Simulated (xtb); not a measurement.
xtb 6.7.1, GFN2-xTB: Ti(OiPr)3(NMe2) (CC(C)[O][Ti]([O]C(C)C)([O]C(C)C)[N](C)C), 43 atoms. The geometry is a generated start, not checked to be a minimum at this level.

```
Property                                                                                                       Result
------------------------  -------------------------------------------------------------------------------------------
method                                                                                                       GFN2-xTB
--acc                                                                                                     1 (default)
--etemp (K)                                                                                             300 (default)
detailed input (--input)  none: ANC optimiser, Lindh (1995) Hessian, microcycle=20, maxdispl=1.0, hlow=0.01 (default)
basis functions                                                                                                    97
valence electrons                                                                                                  98
```

Charge 0 and multiplicity 1 are set for this test and not shown to be the ground state.

The structure is relaxed from this start with --opt LEVEL for the levels crude, sloppy, loose, lax, normal, tight, vtight, extreme, once each. Up to the end of the extreme run atoms move by at most 1.2 Å along an axis.

Q: Which level is enough to come within 20 meV of the tightest end point?

A: lax: 24 cycles against 68, ending 15 meV above.

```
level    cycles  energy above the extreme run (meV)  gradient norm (eV/Å)
-------  ------  ----------------------------------  --------------------
crude         1                                  45                  0.16
sloppy        1                                  45                  0.16
loose         1                                  45                  0.16
lax          24                                  15                  0.13
normal       45                                 1.4                 0.028
tight        63                               0.053                0.0041
vtight       68                          under 0.01                0.0022
extreme      68                                   —                0.0022
```
